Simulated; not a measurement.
# A computed series for HfN: response to strain

Base system: HfN in the rock salt structure (space group Fm-3m, No. 225; a = 4.502 Å; relaxed with 0.1 eV smearing). Axes: x, y, z lie along the cube axes.

Strains are applied to the cell and any free atomic positions relax.

Computed with PBEsol (plane waves to 420 eV, PAW, spin-orbit coupling left out).

Candidates:
(a) uniaxial strain ε_zz = −2.00 %
(b) uniaxial strain ε_zz = +0.50 %
(c) uniaxial strain ε_zz = −1.00 %

Notes on the quantities. energy relative to the base: free energy F.

Order them by energy relative to the base, lowest first.

(b) uniaxial strain ε_zz = +0.50 % (+0.5 meV/atom), (c) uniaxial strain ε_zz = −1.00 % (+2.3 meV/atom), (a) uniaxial strain ε_zz = −2.00 % (+9.7 meV/atom)

Whether these cells are dynamically stable was not tested. The final runs are not spin-polarised. An odd electron count without spin: HfN.

The program is an electronic-structure code.
